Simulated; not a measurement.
# Response to strain in PbF2

Base system: PbF$_{2}$ in the fluorite structure (space group Fm-3m, No. 225).

```
PbF2
1.0
    0.00000     3.00037     3.00037
    3.00037     0.00000     3.00037
    3.00037     3.00037     0.00000
Pb F
1 2
Direct
  0.00000   0.00000   0.00000
  0.25000   0.25000   0.25000
  0.75000   0.75000   0.75000
```

Cartesian axes are those of the cell as printed.

Strains are applied to the cell and any free atomic positions relax.

The values are results of PBE (PAW, scalar-relativistic without spin-orbit coupling), not measurements.

Notes on the quantities. energy relative to the base: free energy F.

```json
[
 {"uniaxial strain ε_zz (%)": "-3", "energy relative to the base (meV/atom)": "5.4"},
 {"uniaxial strain ε_zz (%)": "-2.5", "energy relative to the base (meV/atom)": "3.7"},
 {"uniaxial strain ε_zz (%)": "-2", "energy relative to the base (meV/atom)": "?"},
 {"uniaxial strain ε_zz (%)": "-1.5", "energy relative to the base (meV/atom)": "1.3"},
 {"uniaxial strain ε_zz (%)": "-1", "energy relative to the base (meV/atom)": "0.6"},
 {"uniaxial strain ε_zz (%)": "-0.5", "energy relative to the base (meV/atom)": "0.1"},
 {"uniaxial strain ε_zz (%)": "0", "energy relative to the base (meV/atom)": "0.0"}
]
```

### Question
Fit ΔE = Aε² + Bε³ (ε in %) to the rows shown and predict the withheld row.

### Answer
Least squares on the printed values gives A = 0.559 and B = -0.014 meV/atom (largest residual 0.0 meV/atom); this predicts 2.3 meV/atom, and the run gives 2.3 meV/atom, in agreement.

No phonon test of stability was made.
